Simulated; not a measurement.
Start of a relaxation of (MgSe)7/(CuBr)7 zinc blende (110) superlattice on MgSe (MgSe held in this type, which need not be the stable form):

```
CELL_PARAMETERS angstrom
      4.23930     0.00000     0.00000
      0.00000     5.99490     0.00000
      0.00000     0.00000    28.58203
ATOMIC_POSITIONS crystal
  Mg 0.00000 0.00000 0.00000
  Se 0.50000 0.25000 0.00000
  Mg 0.50000 0.50000 0.07416
  Se 0.00000 0.75000 0.07416
  Mg 0.00000 0.00000 0.14832
  Se 0.50000 0.25000 0.14832
  Mg 0.50000 0.50000 0.22248
  Se 0.00000 0.75000 0.22248
  Mg 0.00000 0.00000 0.29664
  Se 0.50000 0.25000 0.29664
  Mg 0.50000 0.50000 0.37080
  Se 0.00000 0.75000 0.37080
  Mg 0.00000 0.00000 0.44496
  Se 0.50000 0.25000 0.44496
  Cu 0.50000 0.50000 0.51639
  Br 0.00000 0.75000 0.51639
  Cu 0.00000 0.00000 0.58509
  Br 0.50000 0.25000 0.58509
  Cu 0.50000 0.50000 0.65378
  Br 0.00000 0.75000 0.65378
  Cu 0.00000 0.00000 0.72248
  Br 0.50000 0.25000 0.72248
  Cu 0.50000 0.50000 0.79118
  Br 0.00000 0.75000 0.79118
  Cu 0.00000 0.00000 0.85987
  Br 0.50000 0.25000 0.85987
  Cu 0.50000 0.50000 0.92857
  Br 0.00000 0.75000 0.92857
```

Level of theory: PBE (plane waves to 420 eV, PAW). Scalar-relativistic, without spin–orbit coupling. Its k-point mesh 6×4×1, Fermi–Dirac width 0.01 eV.

Held fixed: cell quantities a, b, angles; free forces relaxed under 0.02 eV/Å.

Q: What does it relax into, and how much energy is released?

A: The energy falls by 0.275 eV, and the end has space group Pmm2, which the start had and the run cannot lower.

```
CELL_PARAMETERS angstrom
      4.23930     0.00000     0.00000
      0.00000     5.99490     0.00000
      0.00000     0.00000    28.42511
ATOMIC_POSITIONS crystal
  Mg 0.00000 0.00237 0.00026
  Se 0.50000 0.24431 0.99918
  Mg 0.50000 0.49449 0.07321
  Se 0.00000 0.74454 0.07315
  Mg 0.00000 0.99531 0.14787
  Se 0.50000 0.24521 0.14798
  Mg 0.50000 0.49520 0.22248
  Se 0.00000 0.74531 0.22248
  Mg 0.00000 0.99531 0.29709
  Se 0.50000 0.24521 0.29699
  Mg 0.50000 0.49449 0.37175
  Se 0.00000 0.74454 0.37181
  Mg 0.00000 0.00237 0.44471
  Se 0.50000 0.24431 0.44578
  Cu 0.50000 0.48280 0.51112
  Br 0.00000 0.74079 0.51970
  Cu 0.00000 0.02370 0.58672
  Br 0.50000 0.25065 0.58668
  Cu 0.50000 0.52069 0.65471
  Br 0.00000 0.74999 0.65443
  Cu 0.00000 0.02056 0.72248
  Br 0.50000 0.24922 0.72248
  Cu 0.50000 0.52069 0.79025
  Br 0.00000 0.74999 0.79053
  Cu 0.00000 0.02370 0.85824
  Br 0.50000 0.25065 0.85829
  Cu 0.50000 0.48280 0.93384
  Br 0.00000 0.74079 0.92526
```
